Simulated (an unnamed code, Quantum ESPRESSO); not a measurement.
Code comparison for Y₂Mg (Cmcm, 6 atoms in the cell)

Self-consistent single point.

```
Y2Mg
1.0
    6.37836    -2.60893     0.00000
    6.37836     2.60893     0.00000
    0.00000     0.00000     5.21640
Y Mg
4 2
Direct
  0.90968   0.40284   0.75000
  0.09032   0.59716   0.25000
  0.40284   0.90968   0.25000
  0.59716   0.09032   0.75000
  0.25932   0.74068   0.75000
  0.74068   0.25932   0.25000
```

Shared settings, as the unnamed code writes them: kpoints.mp_grid.grid = 3 3 3; scf.occupations.method = fermi_dirac; scf.occupations.width = 0.0073 Ry. Potentials and cutoffs stand in the table.

```
code                                                                              model  pressure (GPa)  largest force (eV/Å)   cutoff
----------------  ---------------------------------------------------------------------  --------------  --------------------  -------
unnamed                                                 PBEsol, PAW files made with PBE           -0.88                 0.105  30.9 Ry
Quantum ESPRESSO  PBEsol, PseudoDojo standard norm-conserving (PBESOL) pseudopotentials           -0.86                 0.103    85 Ry
```

Size of the force on each atom (eV/Å): Sizes of forces hide their directions.

```
code                 Y1     Y2     Y3     Y4    Mg5    Mg6
----------------  -----  -----  -----  -----  -----  -----
unnamed           0.088  0.088  0.088  0.088  0.105  0.105
Quantum ESPRESSO  0.089  0.089  0.089  0.089  0.103  0.103
```

The spread over the programs that give each value: pressure within 0.02 GPa; largest force within 0.002 eV/Å.

The unnamed code's pressure is given at a fixed set of plane waves, as the other plane-wave codes print theirs.

On the base mesh (4 4 3) the same programs gave: the unnamed code pressure -1.03 GPa; Quantum ESPRESSO pressure -1.00 GPa.

The starting cell comes from a database of computed structures (which also holds hypothetical and non-ambient phases and stackings), without a prior relaxation at this level. Its lattice was rescaled by a random factor within 2.5 % of one.

Left out of this page: CP2K (on another mesh); Elk (not drawn, or without a comparable value).

Keys are those of the unnamed code.
